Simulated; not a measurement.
# Response to strain in K

Consider K in the bcc (W type) structure (space group Im-3m, No. 229; relaxed with 0.1 eV smearing).

```xyz
1
Lattice="-2.6440 2.6440 2.6440 2.6440 -2.6440 2.6440 2.6440 2.6440 -2.6440" Properties=species:S:1:pos:R:3 pbc="T T T"
K      0.0000     0.0000     0.0000
```

Strains are applied to the cell and any free atomic positions relax.

All numbers come from PBE, scalar-relativistic without spin-orbit coupling.

Notes on the quantities. energy relative to the base: free energy F.

| variant | volume per atom | pressure | energy relative to the base |
|---|---|---|---|
| base | 73.94 Å³ | 0.0 GPa | 0 meV/atom |
| isotropic strain −2.50 % | 68.53 Å³ | 0.3 GPa | +4.9 meV/atom |
| isotropic strain −2.00 % | 69.59 Å³ | 0.2 GPa | +3.1 meV/atom |
| isotropic strain −1.50 % | 70.66 Å³ | 0.2 GPa | +1.7 meV/atom |
| isotropic strain −1.00 % | 71.74 Å³ | 0.1 GPa | +0.8 meV/atom |
| isotropic strain −0.50 % | 72.83 Å³ | 0.1 GPa | +0.2 meV/atom |
| isotropic strain +1.00 % | 76.18 Å³ | -0.1 GPa | +0.7 meV/atom |
| isotropic strain +1.50 % | 77.31 Å³ | -0.1 GPa | +1.6 meV/atom |
| isotropic strain +2.50 % | 79.62 Å³ | -0.2 GPa | +4.3 meV/atom |
| isotropic strain +3.00 % | 80.79 Å³ | -0.3 GPa | +6.1 meV/atom |

Stability against distortions was not tested.
